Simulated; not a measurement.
The reference is CdSe in the zinc blende structure (space group F-43m, No. 216).

```yaml
crystal:
  lattice:
    - [0.00000, 3.04101, 3.04101]
    - [3.04101, 0.00000, 3.04101]
    - [3.04101, 3.04101, 0.00000]
  atoms:
    - { symbol: Se, position: [0.75000, 0.75000, 0.75000] }
    - { symbol: Cd, position: [0.00000, 0.00000, 0.00000] }
```

Cartesian axes are those of the cell as printed.

Method: PBEsol (plane waves to 420 eV, PAW, scalar-relativistic without spin-orbit coupling), earlier PAW set.

Base values:

Electron mass: 0.049 mₑ (at Γ)

Modification: compressive biaxial strain of 1.51 % in the plane normal to [110], as in epitaxy on a mismatched substrate; the out-of-plane cell vector and the atoms relax.

Estimate the effect on the electron mass and in-plane stress.

The electron mass changes from 0.049 mₑ (at Γ) to 0.054 mₑ out of plane, 0.049 mₑ in plane (at Γ); the mean in-plane stress (compression positive) is +1.1 GPa.

The levels and masses belong to the bands next to the band gap. Effective masses come from finite differences of ±0.01 Å⁻¹. No phonon test of stability was made.

The program is a quantum-chemistry and plane-wave code.
